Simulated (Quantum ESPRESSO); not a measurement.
Output of a Quantum ESPRESSO run (abridged):

```
     Message from routine setup:
     using ibrav=0 with symmetry is DISCOURAGED, use correct ibrav instead
     G-vector sticks info
     --------------------
     sticks:   dense  smooth     PW     G-vecs:    dense   smooth      PW
     Sum        4011    4011   1053               484781   484781   65603

     bravais-lattice index     =            0
     lattice parameter (alat)  =      12.3146  a.u.
     unit-cell volume          =    5015.4811 (a.u.)^3
     number of atoms/cell      =           28
     number of atomic types    =            4
     number of electrons       =       248.00
     number of Kohn-Sham states=          149
     kinetic-energy cutoff     =      80.0000  Ry
     charge density cutoff     =     320.0000  Ry
     scf convergence threshold =      1.0E-09
     mixing beta               =       0.4000
     number of iterations used =            8  plain     mixing
     Exchange-correlation= SLA  PW   NOGX NOGC
                           (   1   4   0   0   0   0   0)

     crystal axes: (cart. coord. in units of alat)
               a(1) = (   1.000000   0.000000   0.000000 )
               a(2) = (   0.000000   1.040918   0.000000 )
               a(3) = (  -0.892186   0.000000   2.580119 )

     reciprocal axes: (cart. coord. in units 2 pi/alat)
               b(1) = (  1.000000 -0.000000  0.345792 )
               b(2) = (  0.000000  0.960691 -0.000000 )
               b(3) = (  0.000000  0.000000  0.387579 )

     ./Rb.upf
     Pseudo is Norm-conserving + core correction, Zval =  9.0
     Using radial grid of 2226 points,  6 beta functions with:

     ./Bi.upf
     Pseudo is Norm-conserving + core correction, Zval = 15.0
     Using radial grid of 1456 points,  8 beta functions with:

     ./Ge.upf
     Pseudo is Norm-conserving + core correction, Zval = 14.0
     Using radial grid of 1524 points,  6 beta functions with:

     ./S.upf
     Pseudo is Norm-conserving + core correction, Zval =  6.0
     Using radial grid of 1132 points,  6 beta functions with:

     atomic species   valence    mass     pseudopotential
     Rb                9.00    85.46780     Rb( 1.00)
     Bi               15.00   208.98040     Bi( 1.00)
     Ge               14.00    72.63000     Ge( 1.00)
     S                 6.00    32.06000     S ( 1.00)

      4 Sym. Ops., with inversion, found ( 2 have fractional translation)

   Cartesian axes

     site n.     atom                  positions (alat units)
         1        Rb     tau(   1) = (   0.2586945   0.7735267   0.0912846  )
         2        Rb     tau(   2) = (   0.2952128   0.2530679   1.1987747  )
         3        Rb     tau(   3) = (  -0.1508800   0.2673909   2.4888339  )
         4        Rb     tau(   4) = (  -0.1873983   0.7878497   1.3813438  )
         5        Bi     tau(   5) = (  -0.0157237   0.7108843   0.7241154  )
         6        Bi     tau(   6) = (   0.5696309   0.1904255   0.5659438  )
   [... 17 lines left out ...]
        24        S      tau(  24) = (  -0.7549628   0.4985787   2.2422778  )
        25        S      tau(  25) = (   0.3373605   0.2496224   0.2187425  )
        26        S      tau(  26) = (   0.2165467   0.7700813   1.0713168  )
        27        S      tau(  27) = (  -0.2295461   0.7912951   2.3613761  )
        28        S      tau(  28) = (  -0.1087323   0.2708364   1.5088017  )

     number of k points=     4  Marzari-Vanderbilt smearing, width (Ry)=  0.0200
                       cart. coord. in units 2pi/alat
        k(    1) = (   0.0000000   0.0000000   0.0000000), wk =   0.2222222
        k(    2) = (   0.0000000   0.3202303   0.0000000), wk =   0.4444444
        k(    3) = (   0.3333333   0.0000000   0.1152642), wk =   0.4444444
        k(    4) = (   0.3333333   0.3202303   0.1152642), wk =   0.8888889

     Dense  grid:   484781 G-vectors     FFT dimensions: (  72,  80, 192)

     Initial potential from superposition of free atoms

     starting charge     247.9139, renormalised to     248.0000

     Self-consistent Calculation

     iteration #  1     ecut=    80.00 Ry     beta= 0.40
     Davidson diagonalization with overlap
     ethr =  1.00E-02,  avg # of iterations =  4.5

     Threshold (ethr) on eigenvalues was too large:
     Diagonalizing with lowered threshold

     Davidson diagonalization with overlap
     ethr =  6.81E-04,  avg # of iterations =  2.0

     total energy              =   -1938.96155643 Ry
     estimated scf accuracy    <       1.63285912 Ry

     iteration #  2     ecut=    80.00 Ry     beta= 0.40
     Davidson diagonalization with overlap
     ethr =  6.58E-04,  avg # of iterations =  2.0

     total energy              =   -1939.26953938 Ry
     estimated scf accuracy    <       0.23249653 Ry

     iteration #  3     ecut=    80.00 Ry     beta= 0.40
     Davidson diagonalization with overlap
     ethr =  9.37E-05,  avg # of iterations = 13.2

     total energy              =   -1939.30831695 Ry
     estimated scf accuracy    <       0.04537024 Ry

   [... 7 blocks of this kind left out ...]

     iteration # 11     ecut=    80.00 Ry     beta= 0.40
     Davidson diagonalization with overlap
     ethr =  1.35E-11,  avg # of iterations =  2.8

     total energy              =   -1939.31263468 Ry
     estimated scf accuracy    <          3.8E-09 Ry

     iteration # 12     ecut=    80.00 Ry     beta= 0.40
     Davidson diagonalization with overlap
     ethr =  1.55E-12,  avg # of iterations =  4.0

     End of self-consistent calculation

          k = 0.0000 0.0000 0.0000 ( 60635 PWs)   bands (ev):

   -20.3168 -20.3168 -20.3107 -20.3107 -19.2770 -19.2769 -19.2768 -19.2768
   -19.2621 -19.2621 -19.2621 -19.2621 -19.2589 -19.2589 -19.2589 -19.2589
   -19.2081 -19.2081 -19.2081 -19.2081 -19.2029 -19.2028 -19.2028 -19.2028
   [... 16 lines left out ...]

          k = 0.0000 0.3202 0.0000 ( 60610 PWs)   bands (ev):

   -20.3153 -20.3153 -20.3121 -20.3121 -19.2769 -19.2769 -19.2769 -19.2769
   -19.2621 -19.2621 -19.2621 -19.2621 -19.2589 -19.2589 -19.2589 -19.2589
   -19.2081 -19.2081 -19.2081 -19.2081 -19.2029 -19.2028 -19.2028 -19.2028
   [... 16 lines left out ...]

   [... 2 blocks of this kind left out ...]

     the Fermi energy is     6.4012 ev

!    total energy              =   -1939.31263468 Ry
     estimated scf accuracy    <          5.4E-10 Ry
     smearing contrib. (-TS)   =       0.00000000 Ry
     internal energy E=F+TS    =   -1939.31263468 Ry

     The total energy is F=E-TS. E is the sum of the following terms:
     one-electron contribution =   -1027.08822733 Ry
     hartree contribution      =     628.61823645 Ry
     xc contribution           =    -499.00997096 Ry
     ewald contribution        =   -1041.83267284 Ry

     convergence has been achieved in  12 iterations

     Forces acting on atoms (cartesian axes, Ry/au):

     atom    1 type  1   force =    -0.00081074    0.00001208   -0.00002655
     atom    2 type  1   force =     0.00081074    0.00001208    0.00002655
     atom    3 type  1   force =     0.00081074   -0.00001208    0.00002655
     atom    4 type  1   force =    -0.00081074   -0.00001208   -0.00002655
     atom    5 type  2   force =     0.00325438    0.01628692   -0.00895743
     atom    6 type  2   force =    -0.00325438    0.01628692    0.00895743
   [... 17 lines left out ...]
     atom   24 type  4   force =     0.00835691   -0.00923461    0.00344289
     atom   25 type  4   force =     0.00951934   -0.00125198   -0.00997883
     atom   26 type  4   force =    -0.00951934   -0.00125198    0.00997883
     atom   27 type  4   force =    -0.00951934    0.00125198    0.00997883
     atom   28 type  4   force =     0.00951934    0.00125198   -0.00997883

     Total force =     0.070861     Total SCF correction =     0.000035

          total   stress  (Ry/bohr**3)                   (kbar)     P=        3.98
   0.00003501   0.00000000   0.00000566            5.15        0.00        0.83
   0.00000000   0.00002887   0.00000000            0.00        4.25        0.00
   0.00000566   0.00000000   0.00001727            0.83        0.00        2.54

   JOB DONE.
```

### Question
Reconstruct the input of this run.

### Answer
Other spellings and defaults could give the same log, and not every line can be read from it. The input that was run (DFT, LDA (PW92), plane waves, PseudoDojo standard norm-conserving (LDA) pseudopotentials):

```fortran
&CONTROL
  calculation = 'scf',
  prefix = 'run',
  outdir = './tmp/',
  pseudo_dir = './',
  tprnfor = .true.,
  tstress = .true.,
/
&SYSTEM
  ibrav = 0,
  celldm(1) = 12.31455903,
  nat = 28,
  ntyp = 4,
  ecutwfc = 80,
  occupations = 'smearing',
  smearing = 'marzari-vanderbilt',
  degauss = 0.019992,
/
&ELECTRONS
  conv_thr = 1.0d-9,
  mixing_beta = 0.4,
/
ATOMIC_SPECIES
Rb    85.4678  Rb.upf
Bi   208.9804  Bi.upf
Ge    72.6300  Ge.upf
S     32.0600  S.upf
CELL_PARAMETERS {alat}
   1.00000000     0.00000000     0.00000000
   0.00000000     1.04091760     0.00000000
  -0.89218554     0.00000000     2.58011851
ATOMIC_POSITIONS {alat}
Rb    0.25869448    0.77352669    0.09128459
Rb    0.29521275    0.25306789    1.19877466
Rb   -0.15088001    0.26739091    2.48883392
Rb   -0.18739829    0.78784972    1.38134385
Bi   -0.01572366    0.71088427    0.72411542
Bi    0.56963089    0.19042547    0.56594384
Bi    0.12353812    0.33003333    1.85600309
Bi   -0.46181642    0.85049214    2.01417468
Ge    0.06167463    0.28494078    0.40334993
Ge    0.49223260    0.80539959    0.88670933
Ge    0.04613983    0.75597682    2.17676858
Ge   -0.38441813    0.23551802    1.69340918
S     0.15389586    0.34226412    0.72501330
S     0.40001137    0.86272292    0.56504595
S    -0.04608140    0.69865349    1.85510521
S    -0.29219691    0.17819468    2.01507256
S    -0.31523603    0.53112821    0.92216016
S     0.86914326    0.01066940    0.36789910
S     0.42305050    0.50978940    1.65795835
S    -0.76132880    1.03024820    2.21221941
S    -0.30886999    0.02188009    0.95221854
S     0.86277723    0.54233889    0.33784072
S     0.41668446    1.01903751    1.62789997
S    -0.75496276    0.49857871    2.24227779
S     0.33736051    0.24962245    0.21874245
S     0.21654672    0.77008125    1.07131681
S    -0.22954605    0.79129515    2.36137606
S    -0.10873226    0.27083635    1.50880170
K_POINTS {automatic}
3 3 1  0 0 0
```

The starting cell comes from a database of published, mostly measured structures (it also holds non-ambient and calculated ones), without a prior relaxation at this level. Its lattice was rescaled by a random factor within 2.5 % of one.
